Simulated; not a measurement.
Effect of uniaxial strain ε_zz = +1.05 % on Te

Consider Te (space group P3_121, No. 152; a = 4.624 Å, c = 5.904 Å; made of chains). Axes: x lies along a and z along c of the hexagonal cell.

Modification: the cell is stretched by 1.05 % along z with no lateral relaxation; the atoms relax in the strained cell.

Level of theory: r2SCAN, PAW, cutoff 500 eV, without spin-orbit coupling, earlier PAW set. Settings: 8×8×6 k-points, 0.05 eV Fermi–Dirac smearing.

```tsv
quantity	base	changed	shift
volume per atom	36.44 Å³	36.82 Å³	+0.38 Å³
space group	P3_121 (No. 152)	P3_121 (No. 152)	–
shortest interatomic distance	5.343 bohr	5.346 bohr	+0.0038 bohr
energy relative to the base (free energy F)	0 meV/atom	+0.7 meV/atom	+0.7 meV/atom
pressure (mean of the normal stresses, compression positive)	0.00 GPa	-0.32 GPa	-0.32 GPa
band gap	0.54 eV	0.48 eV	-0.06 eV
gap character	indirect, L–H (80 % along) → H	indirect, L–H (80 % along) → H	–
width of the top valence band	2.26 eV	2.19 eV	-0.07 eV
electron mass (principal values)	0.088, 0.11, 0.11 mₑ (at H)	0.087, 0.11, 0.11 mₑ (at H)	–
largest internal atomic displacement	–	0.010 Å	–
stress (xx, yy, zz, yz, xz, xy; compression positive)	–	(-0.17, -0.17, -0.61, 0.00, 0.00, 0.00) GPa	–
```

Final structure:

```
CELL_PARAMETERS angstrom
      4.62355     0.00000     0.00000
     -2.31177     4.00411     0.00000
      0.00000     0.00000     5.96637
ATOMIC_POSITIONS crystal
  Te 0.25127 0.00000 0.33333
  Te 0.00000 0.25127 0.66667
  Te 0.74873 0.74873 0.00000
```

Cost of the whole job for the changed cell (relaxation, final SCF and bands): very roughly 2.6 core-minutes.

Spin-orbit coupling, missing from the scalar runs, can matter with Te. Masses are band curvatures over ±0.01 Å⁻¹ around the edge. Stability against distortions was not tested. No dispersion term is included, though the crystal is made of layers, chains or molecules, so its spacings can come out too wide.
